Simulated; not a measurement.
System: cubic perovskite CsCdF₃. Method: r²SCAN+rVV10 (plane waves, PAW).

Numerical settings: plane-wave cutoff 560 eV, 8×8×8 k mesh, Fermi–Dirac smearing 0.01 eV, scalar-relativistic PAW data made under PBE.

Pressure at four volumes; x = ln(V/17.622 Å³). One pressure is withheld.

| V (Å³/atom) | x | P (GPa) |
|---|---|---|
| 16.564 | -0.0619 | 4.98 |
| 17.622 | 0.0000 | 0.00 |
| 18.327 | 0.0392 | -2.47 |
| 18.679 | 0.0583 | ? |

**Question.** Pass a parabola P(x) through the three rows shown, estimate the bulk modulus and its pressure derivative near zero pressure, and predict the withheld pressure.

**Answer.** Slopes between the rows: (0.00 − (4.98))/(0.0000 − (-0.0619)) = -80.45 and (-2.47 − (0.00))/(0.0392 − (0.0000)) = -63.01 GPa. Their difference over the span 0.1011 is c = 17.44/0.1011 = 172.5 GPa, so P(x) = 4.98 + (-80.45)(x − (-0.0619)) + 172.5 (x − (-0.0619))(x − (0.0000)). At the middle row B = −dP/dx = −[-80.45 + 172.5 × 0.0619] = 69.8 GPa, and B′ = dB/dP = 2c/B = 4.9. At x = 0.0583 the parabola gives -3.48 GPa; the run gives -3.50 GPa. The Birch–Murnaghan fit to the energies at all volumes has B0 = 69.2 GPa and B′ = 4.9.

Note: the relaxation could not lower the start's symmetry, so the cell can be a saddle point above a distorted one.

Spin–orbit coupling is not included.
